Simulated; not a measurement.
Consider a (001) superlattice of 1 layers of CdO and 11 of ZrN (both in the rock salt type), in-plane lattice that of CdO; the cell holds Cd1O1Zr11N11.

These are PBE (plane waves to 420 eV, PAW) values and carry that method's errors. Scalar-relativistic, without spin–orbit coupling. Its k-point mesh 11×11×2, Fermi–Dirac width 0.05 eV.

Question: Predict its period.

Answer: 
| Quantity | Result |
|---|---|
| period | 27.28 Å |
| in-plane lattice vector | 3.371 Å |
| strain of bulk ZrN held on this lattice, in plane and along the normal | +3.75 %, then -1.64 % |
